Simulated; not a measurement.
```yaml
crystal:
  lattice:
    - [4.07765, 0.00000, 0.00000]
    - [0.00000, 4.07765, 0.00000]
    - [0.00000, 0.00000, 24.41704]
  atoms:
    - { symbol: Ga, position: [0.00000, 0.00000, 0.99468] }
    - { symbol: As, position: [0.50000, 0.00000, 0.05267] }
    - { symbol: In, position: [0.50000, 0.50000, 0.12059] }
    - { symbol: P, position: [0.00000, 0.50000, 0.18361] }
    - { symbol: In, position: [0.00000, 0.00000, 0.24676] }
    - { symbol: P, position: [0.50000, 0.00000, 0.30979] }
    - { symbol: In, position: [0.50000, 0.50000, 0.37286] }
    - { symbol: P, position: [0.00000, 0.50000, 0.43589] }
    - { symbol: In, position: [0.00000, 0.00000, 0.49896] }
    - { symbol: P, position: [0.50000, 0.00000, 0.56199] }
    - { symbol: In, position: [0.50000, 0.50000, 0.62505] }
    - { symbol: P, position: [0.00000, 0.50000, 0.68807] }
    - { symbol: In, position: [0.00000, 0.00000, 0.75114] }
    - { symbol: P, position: [0.50000, 0.00000, 0.81418] }
    - { symbol: In, position: [0.50000, 0.50000, 0.87720] }
    - { symbol: P, position: [0.00000, 0.50000, 0.94076] }
```

These are PBE (plane waves to 420 eV, PAW) values and carry that method's errors. Scalar-relativistic, without spin–orbit coupling; PBE gaps are too small against experiment. Its k-point mesh 8×8×2, Fermi–Dirac width 0.01 eV.

This cell holds two materials in layers. Name them, and give its gap.

A (001) superlattice of 1 double layers of GaAs and 7 of InP (both in the zinc blende type), in-plane lattice that of Ge; the cell holds Ga1As1In7P7; its two interfaces are unlike, and offsets are their mean.
| Property | Result |
|---|---|
| strain of bulk GaAs held on this lattice, in plane and along the normal | +0.37 %, then -0.35 % |
| strain of bulk InP held on this lattice, in plane and along the normal | -3.23 %, then +3.33 % |
| PBE gap of the superlattice over the mesh and listed points off it | 0.37 eV |
